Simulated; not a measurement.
Band-edge transport in semiconductors and insulators: MgSe (P6_3mc) under several functionals (unnamed code with spin-orbit coupling). The PBE cell:

```
CELL_PARAMETERS angstrom
      4.25690     0.00000     0.00000
     -2.12845     3.68659     0.00000
      0.00000     0.00000     6.86505
ATOMIC_POSITIONS crystal
  Mg 0.66667 0.33333 0.49805
  Mg 0.33333 0.66667 0.99805
  Se 0.66667 0.33333 0.87695
  Se 0.33333 0.66667 0.37695
```

| Functional | cell relaxed with | volume (Å³/atom) | band gap | electron conductivity mass | hole conductivity mass | Seebeck coefficient, n-type 1e19 cm⁻³ |
|---|---|---|---|---|---|---|
| PBE | PBE | 26.93 | 2.45 eV | 0.20 mₑ | 1.46 mₑ | -115 μV/K |
| PBEsol | PBEsol | 26.16 | 2.42 eV | 0.195 mₑ | 1.26 mₑ | -112 μV/K |

For the band gap, PBE gives 2.45 eV and PBEsol 2.42 eV: the two agree within 2 %.

The PBE and PBEsol rows stand on cells whose volumes differ by 3.0 %, so the difference holds the effect of the cell as well as that of the functional.

Masses are for dilute carriers at 300 K, harmonic means over directions unless an axis is named. Seebeck coefficients are for the stated density at 300 K, with one relaxation time for all states and whether or not that doping can be reached.

MgSe (P6_3mc) is not the form stable at room temperature and pressure; it is a metastable, high-pressure, high- or low-temperature or hypothetical form.
